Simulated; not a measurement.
**HfO2: pressure series**

Take HfO2 in the fluorite structure (space group Fm-3m, No. 225; a = 5.098 Å) as the base.

Cell and atoms are relaxed at each pressure.

The values are results of PBE (plane waves to 420 eV, PAW, no spin-orbit coupling), not measurements.

```json
[
 {"case": "base", "band gap": "3.75 eV", "electron mass": "1.2 mₑ along k, 0.74 mₑ across (at X)", "density": "10.55 g/cm³"},
 {"case": "pressure −2 GPa", "band gap": "3.73 eV", "electron mass": "…", "density": "10.47 g/cm³"},
 {"case": "pressure −1 GPa", "band gap": "3.74 eV", "electron mass": "1.2 mₑ along k, 0.74 mₑ across (at X)", "density": "10.51 g/cm³"},
 {"case": "pressure 0.9 GPa", "band gap": "3.76 eV", "electron mass": "1.2 mₑ along k, 0.74 mₑ across (at X)", "density": "10.59 g/cm³"},
 {"case": "pressure 2.1 GPa", "band gap": "3.77 eV", "electron mass": "1.2 mₑ along k, 0.73 mₑ across (at X)", "density": "…"},
 {"case": "pressure 4.5 GPa", "band gap": "3.79 eV", "electron mass": "1.2 mₑ along k, 0.73 mₑ across (at X)", "density": "10.74 g/cm³"},
 {"case": "pressure 9 GPa", "band gap": "3.83 eV", "electron mass": "1.2 mₑ along k, 0.72 mₑ across (at X)", "density": "10.92 g/cm³"},
 {"case": "pressure 15 GPa", "band gap": "3.88 eV", "electron mass": "–", "density": "11.14 g/cm³"},
 {"case": "pressure 22.5 GPa", "band gap": "3.93 eV", "electron mass": "–", "density": "11.41 g/cm³"},
 {"case": "pressure 30 GPa", "band gap": "3.98 eV", "electron mass": "1.1 mₑ along k, 0.70 mₑ across (at X)", "density": "11.65 g/cm³"}
]
```

### Question
Some entries are withheld; estimate them.

### Answer

- pressure −2 GPa, electron mass: 1.2 mₑ along k, 0.75 mₑ across (at X)
- pressure 2.1 GPa, density: 10.64 g/cm³

Spin-orbit coupling, missing from the scalar runs, can matter with Hf. Load acts through the strain it causes; cell and atoms are relaxed under it. Effective masses come from finite differences of ±0.01 Å⁻¹. Along k means along the line from Γ to the band edge. No phonon test of stability was made. Competing high-pressure phases were not computed. This is not the structure that HfO2 has at room temperature and ambient pressure.

The program is a quantum-chemistry and plane-wave code.
